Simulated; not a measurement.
Response to strain in BPO4

The parent structure is BPO$_{4}$ (space group I-4, No. 82; a = 4.3785 Å, c = 6.6667 Å). Axes: x, y, z lie along a, b, c of the conventional cell.

Strains are applied to the cell and any free atomic positions relax; under stress the whole cell relaxes.

Levels (PAW): PBEsol (420 eV, no spin-orbit coupling); r2SCAN (500 eV, no spin-orbit coupling); HSE06 (420 eV, spin-orbit coupling left out).

Band gaps by level, all at the geometries relaxed with PBEsol:

```json
[
 {"case": "base", "PBEsol": "7.33 eV", "r2SCAN": "8.13 eV", "HSE06": "9.39 eV"},
 {"case": "isotropic strain −0.40 %", "PBEsol": "7.37 eV", "r2SCAN": "8.19 eV", "HSE06": "9.44 eV"},
 {"case": "uniaxial stress, 8 GPa compression along x", "PBEsol": "7.30 eV", "r2SCAN": "8.16 eV", "HSE06": "9.43 eV"},
 {"case": "strain tensor (xx, yy, zz, yz, xz, xy) = (+0.10, −0.87, −1.72, −1.31, −0.02, +0.72) %", "PBEsol": "7.34 eV", "r2SCAN": "8.16 eV", "HSE06": "9.42 eV"}
]
```

Single points use the geometry relaxed with PBEsol. The hybrid gap comes from the SCF mesh plus the semilocal run's edge points and a few special points and is an upper bound. Beyond what the load breaks, stability against distortions was not tested.
